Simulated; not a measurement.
# Alloy series in SnO2

Take SnO2 in the rutile structure (space group P4_2/mnm, No. 136; a = 4.7585 Å, c = 3.2001 Å) as the base.

The other end (x = 1) is PbO$_{2}$ in the rutile structure (space group P4_2/mnm, No. 136): 14.11 Å³/atom, gap zero.

Pb replaces a fraction x of Sn; each row is one arrangement (x, atoms in the cell, starting space group or random), fully relaxed.

Calculations: r2SCAN (PAW; 500 eV plane waves; no spin-orbit coupling), earlier PAW set.

Notes on the quantities. mixing energy: to 0.01 eV only: unlike meshes or grids.

| case | band gap | mixing energy | volume per atom |
|---|---|---|---|
| base | 1.79 eV | – | 12.08 Å³ |
| x(Pb) = 0.25, 12 atoms, Immm | 0.88 eV | +0.01 eV/atom | 12.55 Å³ |
| x(Pb) = 0.5, 12 atoms, I4_1md | ? | +0.01 eV/atom | ? |
| x(Pb) = 0.5, 12 atoms, P2_1/c | 0.21 eV | +0.01 eV/atom | 13.02 Å³ |
| x(Pb) = 0.5, 6 atoms, Cmmm | 0.24 eV | +0.02 eV/atom | 13.06 Å³ |
| x(Pb) = 0.75, 12 atoms, Immm | zero | +0.01 eV/atom | 13.56 Å³ |
| x(Pb) = 0.75, 12 atoms, C2/m | zero | +0.01 eV/atom | 13.55 Å³ |
| x(Pb) = 0.75, 12 atoms, Pmmm | zero | +0.02 eV/atom | 13.58 Å³ |

### Question
Complete the table.

### Answer

- x(Pb) = 0.5, 12 atoms, I4_1md, band gap: 0.19 eV
- x(Pb) = 0.5, 12 atoms, I4_1md, volume per atom: 13.03 Å³

Each cell is one ordered arrangement of few atoms, which overstates ordering effects compared with a random alloy. Spin-orbit coupling, missing from the scalar runs, can matter with Pb. No phonon test of stability was made. The final runs are not spin-polarised. Gaps under 0.05 eV, about the width of the smearing, are given as zero. A zero or small gap of PbO2, SnPbO4 and SnPb3O8 can be the functional's error rather than a property of the material.
